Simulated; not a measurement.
Take KI in the rock salt structure (space group Fm-3m, No. 225) as the base.

```
KI
1.0
    0.00000     3.50280     3.50280
    3.50280     0.00000     3.50280
    3.50280     3.50280     0.00000
K I
1 1
Cartesian
  0.00000   0.00000   0.00000
  3.50280   3.50280   3.50280
```

Cartesian axes are those of the cell as printed.

The values are results of PBEsol (PAW, no spin-orbit coupling), not measurements.

Before the change:

| Quantity | Value |
|---|---|
| Valley order | Γ 3.87 eV; X along ⟨100⟩ 4.79 eV |
| Pressure | 0.1 kbar |

Now apply this change: biaxial strain −0.83 %, plane normal [111], relaxed out of plane (Cartesian); in-plane vectors clamped, the third vector and the atoms free.

Problem. What happens to the valley order, energy relative to the base and pressure?

Solution. The valley order (the lowest conduction-band minima on the path, energy above the VBM, named in the base's zone) becomes Γ 3.87 eV; X along [010] 4.76 eV (base: Γ 3.87 eV; X along ⟨100⟩ 4.79 eV); the energy stays essentially unchanged; the pressure (mean of the normal stresses, compression positive) increases by 0.8 kbar (0.1 kbar → 0.9 kbar).

With I present, leaving out spin-orbit coupling can change the band edges. The levels and masses belong to the bands next to the band gap. No phonon test of stability was made.
